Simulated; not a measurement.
**Quick settings and what they miss: Hf3N4 (I-43d, 14 atoms in the cell)**

Self-consistent single point.

```yaml
crystal:
  lattice:
    - [-3.34177, 3.34177, 3.34177]
    - [3.34177, -3.34177, 3.34177]
    - [3.34177, 3.34177, -3.34177]
  atoms:
    - { symbol: Hf, position: [0.87500, 0.25000, 0.12500] }
    - { symbol: Hf, position: [0.75000, 0.37500, 0.62500] }
    - { symbol: Hf, position: [0.62500, 0.75000, 0.37500] }
    - { symbol: Hf, position: [0.25000, 0.12500, 0.87500] }
    - { symbol: Hf, position: [0.12500, 0.87500, 0.25000] }
    - { symbol: Hf, position: [0.37500, 0.62500, 0.75000] }
    - { symbol: N, position: [0.50000, 0.00000, 0.63366] }
    - { symbol: N, position: [0.00000, 0.13366, 0.50000] }
    - { symbol: N, position: [0.86634, 0.86634, 0.86634] }
    - { symbol: N, position: [0.13366, 0.50000, 0.00000] }
    - { symbol: N, position: [0.00000, 0.63366, 0.50000] }
    - { symbol: N, position: [0.50000, 0.00000, 0.13366] }
    - { symbol: N, position: [0.63366, 0.50000, 0.00000] }
    - { symbol: N, position: [0.36634, 0.36634, 0.36634] }
```

Level of theory: PBE, PAW files (plane waves).

Base settings: basis.ecutwfc = 420 eV; kpoints.mp_grid.grid = 5 5 5; hamiltonian.xc = pbe; hamiltonian.pseudopotentials = {kind: paw} (the program's default PAW files); scf.occupations.method = fermi_dirac; scf.occupations.width = 0.05 eV.

Tight run (finer mesh or higher cutoff; not a proven limit): basis.ecutwfc: 420 eV → 590 eV; kpoints.mp_grid.grid: 5 5 5 → 7 7 7; scf.convergence.dr2_threshold: default (1e-07 eV) → 1e-09 eV. It gave gap on the k-point mesh 1.02 eV; pressure 6.24 GPa; largest force (vector length) 0.118 eV/Å.

Quick runs, as changes from the base:
- A: the base itself
- B: basis.ecutwfc: 420 eV → 295 eV; kpoints.mp_grid.grid: 5 5 5 → 4 4 4
- C: basis.ecutwfc: 420 eV → 335 eV; kpoints.mp_grid.grid: 5 5 5 → 6 6 6; scf.occupations.method: fermi_dirac → methfessel_paxton; scf.occupations.width: 0.05 eV → 0.2 eV; kpoints.mp_grid.shift: default → 0.5 0.5 0.5
- D: basis.ecutwfc: 420 eV → 250 eV; kpoints.mp_grid.grid: 5 5 5 → 6 6 6; scf.occupations.method: fermi_dirac → cold; scf.occupations.width: 0.05 eV → 0.2 eV; kpoints.mp_grid.shift: default → 0.5 0.5 0.5; width narrowed by the program to 0.1630 eV

Gaps are read on each run's own mesh, which may miss the band edges.

The count of work is k-points × plane waves × bands × iterations; it is no time. 

Pressures in the table are the program's without its Pulay estimate, at a fixed set of plane waves; the tight run's value above holds the estimate.

The starting cell comes from a database of computed structures (which also holds hypothetical and non-ambient phases and stackings), without a prior relaxation at this level. Its lattice was rescaled by a random factor within 2.5 % of one. Spin-orbit coupling is off. In the base run, with a pressure of about 6 GPa the cell is away from its equilibrium volume at this level.

| run | energy less tight (meV/atom) | pressure less tight (GPa) | largest miss in a force vector (eV/Å) | gap on the mesh less tight (eV) | count of work / tight |
|---|---|---|---|---|---|
| A | 2.4 | -0.32 | 0.003 | -0.001 | 0.27 |
| B | 194.2 | -18.41 | 0.019 | -0.033 | 0.12 |
| C | 52.9 | -5.66 | 0.074 | 0.236 | 0.24 |
| D | 831.1 | -62.95 | 0.114 | 0.185 | 0.18 |

Among the runs at the tight run's level, the energy misses run from 2.4 to 831.1 meV/atom.

Left out of this page: 2 runs of the series outside the window shown, repeating another row's setting, or not comparable.

Keys are those of the program.
